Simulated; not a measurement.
The starting structures come from a database of crystals and need not be the phases stable at ambient conditions.

Tunnelling through a barrier is set by its complex band structure: the current falls as exp(−2κd) with the smallest κ.

Data:

```
CELL_PARAMETERS angstrom
      5.19332     0.00000     0.00000
      0.00000     5.45280     0.00000
      0.00000     0.00000     6.43529
ATOMIC_POSITIONS crystal
  Zn 0.00069 0.41667 0.87544
  Zn 0.50069 0.58333 0.12456
  Zn 0.50069 0.08333 0.37544
  Zn 0.00069 0.91667 0.62456
  Ge 0.99974 0.92320 0.12541
  Ge 0.49974 0.07680 0.87459
  Ge 0.49974 0.57680 0.62541
  Ge 0.99974 0.42320 0.37459
  N  0.60757 0.40231 0.85963
  N  0.10757 0.59769 0.14037
  N  0.10757 0.09769 0.35963
  N  0.60757 0.90231 0.64037
  N  0.64100 0.43387 0.39008
  N  0.14100 0.56613 0.60992
  N  0.14100 0.06613 0.89008
  N  0.64100 0.93387 0.10992
```

The cell is taken as given; by r2SCAN it stands under a pressure of -0.7 GPa.

Transport runs along the normal of the first two printed cell vectors.

The gap is the functional's own. No spin-orbit coupling. Mid-gap values are those at the computed energy nearest the middle.

Problem. State the band gap and the smallest decay constant κ at mid-gap according to r2SCAN.

Solution. Gap 2.27 eV on a 6×6×6 mesh; κ = 0.174 1/Å, at the zone centre.
